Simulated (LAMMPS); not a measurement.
Molecular dynamics of Cr (bcc), 4394 atoms, at 1310 K and 5 GPa, heated as the crystal.

Computed with classical MD, pair style eam/cd, file FeCr.cdeam; code LAMMPS. Angles are taken between neighbours within 3.5 Å of the central atom, which takes in the first two bcc shells (14 neighbours).

```tsv
angle (°)	probability per degree, Cr-Cr-Cr
40.50	0.0000
43.50	0.0002
46.50	0.0025
49.50	0.0114
52.50	0.0239
55.50	0.0262
58.50	0.0166
61.50	0.0078
64.50	0.0068
67.50	0.0098
70.50	0.0108
73.50	0.0084
76.50	0.0048
79.50	0.0027
82.50	0.0038
85.50	0.0076
88.50	0.0113
91.50	0.0107
94.50	0.0071
97.50	0.0040
100.5	0.0037
103.5	0.0057
106.5	0.0083
109.5	0.0096
112.5	0.0094
115.5	0.0094
118.5	0.0123
121.5	0.0168
124.5	0.0192
127.5	0.0168
130.5	0.0114
133.5	0.0058
136.5	0.0023
139.5	0.0007
142.5	0.0002
145.5	0.0000
148.5	0.0000
151.5	0.0000
154.5	0.0000
157.5	0.0001
160.5	0.0002
163.5	0.0008
166.5	0.0023
169.5	0.0046
172.5	0.0072
175.5	0.0073
178.5	0.0031
```

The data show:
- state found: crystal; no diffusion seen in 30 ps
- most common Cr-Cr-Cr angle: at the 3° bin centred on 55.5°, after smoothing over three bins (mean of all 96°)

Caution: a run this short can hold a crystal over, or a liquid under, the potential's own melting point, which these runs don't give.
